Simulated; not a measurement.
Start of a relaxation of Pb-slab on HfS2 (a run towards one local minimum of the spacing) (HfS2 octahedral (1T); with S of the lower layer towards Pb of the upper; layers strained to one cell):

```yaml
crystal:
  lattice:
    - [3.61773, 0.00000, 0.00000]
    - [-1.80887, 3.13305, 0.00000]
    - [0.00000, 0.00000, 32.39100]
  atoms:
    - { symbol: S, position: [0.66667, 0.33333, 0.27785] }
    - { symbol: Hf, position: [0.00000, 0.00000, 0.32262] }
    - { symbol: S, position: [0.33333, 0.66667, 0.36739] }
    - { symbol: Pb, position: [0.33333, 0.66667, 0.45692] }
    - { symbol: Pb, position: [0.66667, 0.33333, 0.54533] }
    - { symbol: Pb, position: [0.00000, 0.00000, 0.63373] }
    - { symbol: Pb, position: [0.33333, 0.66667, 0.72214] }
```

Computed with PBE (plane waves to 420 eV, PAW). No spin–orbit coupling. Its k-point mesh 15×15×1, Fermi–Dirac width 0.05 eV. A dipole correction is on.

Without a dispersion term the force test is met over a range of spacings. Held fixed: the whole cell; x and y of atoms 6, 7 are held; free forces relaxed under 0.012 eV/Å.

Q: What does it relax into, and how much energy is released?

A: The energy falls by 0.101 eV, and the end has space group P3m1, which the start had and the run cannot lower; the largest move of an atom within the cell is 0.270 Å (S1).

```yaml
crystal:
  lattice:
    - [3.61773, 0.00000, 0.00000]
    - [-1.80887, 3.13305, 0.00000]
    - [0.00000, 0.00000, 32.39100]
  atoms:
    - { symbol: S, position: [0.66667, 0.33333, 0.26952] }
    - { symbol: Hf, position: [0.00000, 0.00000, 0.31435] }
    - { symbol: S, position: [0.33333, 0.66667, 0.36036] }
    - { symbol: Pb, position: [0.33333, 0.66667, 0.46385] }
    - { symbol: Pb, position: [0.66667, 0.33333, 0.55112] }
    - { symbol: Pb, position: [0.00000, 0.00000, 0.64086] }
    - { symbol: Pb, position: [0.33333, 0.66667, 0.72593] }
```
